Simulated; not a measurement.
Antifluorite Na2Te, treated with G0W0@PBEsol (unnamed code hard PAW, contour deformation, complete-basis limit).

Numerical settings: largest k mesh 6×6×6 (not extrapolated in the mesh).

Cell (measured lattice):

```cif
data_Na8Te4
_chemical_formula_sum 'Na8 Te4'
_space_group_name_H-M_alt 'Fm-3m'
_space_group_IT_number 225
_space_group_name_Hall '-F 4 2 3'
_cell_length_a 7.30000
_cell_length_b 7.30000
_cell_length_c 7.30000
_cell_angle_alpha 90.000
_cell_angle_beta 90.000
_cell_angle_gamma 90.000
loop_
_atom_site_label
_atom_site_type_symbol
_atom_site_symmetry_multiplicity
_atom_site_Wyckoff_symbol
_atom_site_fract_x
_atom_site_fract_y
_atom_site_fract_z
_atom_site_occupancy
Na1 Na 8 c 0.25000 0.25000 0.25000 1
Te1 Te 4 a 0.00000 0.00000 0.00000 1
```
(The calculation used a cell of 3 atoms; values per cell refer to that cell.)

Task: Estimate the band gap that the calculation returns.

Result: 
band gap: 3.43 eV

Note: cell and atoms aren't relaxed at this level; the gap holds a correction of +0.12 eV to the complete basis.

Spin–orbit coupling is not included; with these elements it can move the gap by several tenths of an eV or more.

Static lattice: no zero-point or thermal effects.

The result took very roughly 50 core-minutes.
